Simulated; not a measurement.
Configurations in cells of Ru (hcp)

Each row is the first configuration less the second in one cell. Values in eV.

Computed with an electronic-structure code (plane waves, PAW), its PAW set soft_1, cutoff 420 eV, 500 eV for r2SCAN. The structures are at rest with PBE, within the held lattices; other levels are single points on them. Neutral cells; Fermi-Dirac smearing of at most 0.10 eV in the solids, energies taken to zero width. The lattices are those relaxed with PBE, so at other levels the solids can be strained, which adds to the spread. Larger cells are relaxed from a start prepared with the learned potential CHGNet, on a coarser mesh till forces fall under 0.03 eV/Å, which some starts already meet. A dispersion term (D3(BJ), or D4 for r2SCAN) was computed beside these levels and is taken off wherever the name lacks it. Space groups of crystals are read within 0.01 Å. Nuclei at rest; no vibrational terms. Cells are local rest points, mostly with their start's symmetry. The d electrons get no Hubbard U. Values are for these cell sizes. For some rows a cell is symmetric and got no random move, so less symmetric positions weren't tried.

| system | PBE | r2SCAN |
|---|---|---|
| Ru(0001) slab with C + O (bound to 3 Ru, above the top plane) less Ru(0001) slab with CO (bound to 1 Ru, above the top plane) | 1.54 | 1.36 |
| Ru(0001) slab with 3 H + Si (bound to 1 Ru; 3 Ru, above the top plane) less Ru(0001) slab with SiH3 (bound to 1 Ru, above the top plane) | -0.80 | -0.80 |
| Ru:C_i (C_i amid 4 Ru) less Ru:C_i (C_i amid 6 Ru) | 1.18 | 1.06 |
| Ru(0001) slab with CO + K (bound to 3 Ru, above the top plane) less Ru(0001) slab with CO + K (bound to 1 Ru; 3 Ru, above the top plane) | -0.01 | (withheld) |

Question: Fill in the missing entries.

Answer: 
- Ru(0001) slab with CO + K (bound to 3 Ru, above the top plane) less Ru(0001) slab with CO + K (bound to 1 Ru; 3 Ru, above the top plane), r2SCAN: 0.03

The program is a quantum-chemistry and plane-wave code.
